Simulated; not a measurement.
The reference is MgTe in the wurtzite structure (space group P6_3mc, No. 186; a = 4.6086 Å, c = 7.5008 Å). Axes: x lies along a and z along c of the hexagonal cell.

(Cell as relaxed with PBE.)

Levels (PAW, earlier PAW set): PBE (420 eV, spin-orbit coupling left out); PBEsol (420 eV, no spin-orbit coupling).

Each level relaxes its own structure.

```tsv
base	PBE	PBEsol
volume per atom	34.49 Å³	33.38 Å³
lattice parameter a	4.609 Å	4.561 Å
```

The change: tensor shear ε_xy = +1.73 % (engineering shear γ = 0.0346); the atoms relax in the strained cell.

```tsv
quantity	PBE	PBEsol
stress (xx, yy, zz, yz, xz, xy; compression positive)	(-0.03, 0.01, -0.03, 0.00, 0.00, -0.40) GPa	(withheld)
shortest interatomic distance	2.811 Å	(withheld)
energy relative to the base (free energy F)	+1.5 meV/atom	(withheld)
largest internal atomic displacement	0.044 Å	(withheld)
```

Q: What does PBEsol give?

A: 
- stress (xx, yy, zz, yz, xz, xy; compression positive), PBEsol: (-0.04, 0.01, -0.03, 0.00, 0.00, -0.37) GPa
- shortest interatomic distance, PBEsol: 2.782 Å
- energy relative to the base (free energy F), PBEsol: +1.4 meV/atom
- largest internal atomic displacement, PBEsol: 0.047 Å

PBE's shortest interatomic distance lies 0.029 Å above PBEsol's (1.0 %). Neither level is exact; PBEsol is the comparison here, not a measurement.

No phonon test of stability was made.
